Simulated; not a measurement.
## Effect of x(As) = 0.75, 8 atoms, Cm on AlN

Base system: AlN in the wurtzite structure (space group P6_3mc, No. 186; a = 3.114 Å, c = 4.983 Å).

The other end (x = 1) is AlAs in the wurtzite structure (space group P6_3mc, No. 186; a model cell, its experimental status unchecked): 22.83 Å³/atom, gap 1.64 eV; this end may not be an ambient phase.

Now apply this change: As replaces 75.0 % of the N, ordered in a cell of 8 atoms (starting symmetry Cm) and fully relaxed.

Level of theory: PBEsol, no spin-orbit coupling, earlier PAW set. Settings: 9×9×6 k-points, 0.05 eV Fermi–Dirac smearing, for the changed cell.

```json
[
 {"quantity": "volume per atom", "base": "10.46 Å³", "changed": "18.99 Å³", "shift": "+8.53 Å³"},
 {"quantity": "density", "base": "3.25 g/cm³", "changed": "3.79 g/cm³", "shift": "+0.54 g/cm³"},
 {"quantity": "shortest interatomic distance", "base": "1.891 Å", "changed": "1.941 Å", "shift": "+0.0493 Å"},
 {"quantity": "band gap", "base": "4.10 eV", "changed": "0.07 eV", "shift": "-4.03 eV"},
 {"quantity": "gap character (in this cell's own zone, which can be folded)", "base": "direct at Γ", "changed": "indirect, k = (0.111, 0.111, 0) in the run's primitive reciprocal basis → Γ", "shift": "–"},
 {"quantity": "mixing energy (to 0.01 eV only: unlike meshes or grids) (against an end that may be hypothetical)", "base": "–", "changed": "+0.25 eV/atom", "shift": "–"},
 {"quantity": "bowing parameter b of this ordering, from Eg = [1−x] Eg[0] + x Eg[1] − b x [1−x]", "base": "–", "changed": "11.7 eV", "shift": "–"},
 {"quantity": "mean first-shell distances", "base": "–", "changed": "N–Al 2.040 Å (shortest in the end compound 1.891 Å), As–Al 2.424 Å (shortest in the end compound 2.454 Å)", "shift": "–"}
]
```

Final structure:

```xyz
8
Lattice="6.9321 -1.8996 0.0000 6.9321 1.8996 0.0000 -3.0095 0.0000 5.7688" Properties=species:S:1:pos:R:3 pbc="T T T"
Al     6.0188     0.0000     1.0137
Al    12.0063     0.0000     3.5151
Al    10.4000     0.0000     0.7283
Al     1.7317     0.0000     3.3421
As     0.1229     0.0000     5.0801
As     8.2716     0.0000     1.9791
N     12.1449     0.0000     1.5777
As     3.8688     0.0000     4.3948
```

These are small ordered cells, not random alloys; other orderings at the same x differ. Stability against distortions was not tested. This is not the structure that AlAs has at room temperature and ambient pressure. The zero or small gap of Al4As3N can change with the level of theory. Labels are those of the standard path for the cell's own space group.
